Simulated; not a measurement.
# WS$_{2}$ in the 2H-MoS2 type structure (space group P6_3/mmc, No. 194; layered, stacked along the Cartesian z axis)

Space group P6₃/mmc (No. 194); a = 3.115 Å, b = 3.115 Å, c = 11.773 Å, α = 90.00°, β = 90.00°, γ = 120.00°

```tsv
atom	site	symmetry	x	y	z
W	2c	-6m2	0.3333	0.6667	0.2500
S	4f	3m.	0.6667	0.3333	0.1165
```

Calculations: PBEsol-D3(BJ) (plane waves to 420 eV, PAW, without spin-orbit coupling), earlier PAW set. k-mesh 12×12×3 (Γ-centred); smearing 0.05 eV (Fermi–Dirac).

```json
{
 "volume_per_atom": "16.49 Å³",
 "density": "8.32 g/cm³",
 "band_gap": "0.66 eV, indirect, Γ → K–Γ (44 % along)",
 "electron_mass": "0.39 mₑ along c, 0.46 mₑ across",
 "hole_mass": "0.96 mₑ along c, 0.46 mₑ across",
 "total_energy": "-4010.431 eV/atom (σ→0; compares only within this code and set-up)"
}
```

Spin-orbit coupling, missing from the scalar runs, can matter with W. Masses are band curvatures over ±0.01 Å⁻¹ around the edge. No phonon test of stability was made.

The program is a code for electronic structure.
